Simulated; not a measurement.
Co on the Si site in CoSi (P2_13) (start: the Si site; 64-site cell, 4×4×4 shifted sampling), charge 0, run without spin polarisation (no magnetic state was tried). The perfect cell isn't quite at rest, which can make the formation energy too low. Calculation: PBE, PAW (plane waves to 420 eV).

```
Item                                                      Value
----------------------------------------------  ---------------
total energy of the defect cell                 -188909.6218 eV
total energy of the perfect cell                -184421.5166 eV
μ(Co) in hcp Co, ferromagnetic, atoms added +1    -5126.1513 eV
μ(Si) in silicon, atoms added −1                   -635.8098 eV
Δμ(Co), Co-rich                                       -0.124 eV
Δμ(Si), Co-rich                                       -1.087 eV
```

### Question
Work out the formation energy.

### Answer
E_f = E(defect) − E(perfect) − Σ n μ = -4488.105 − (-4489.379) = 1.27 eV.
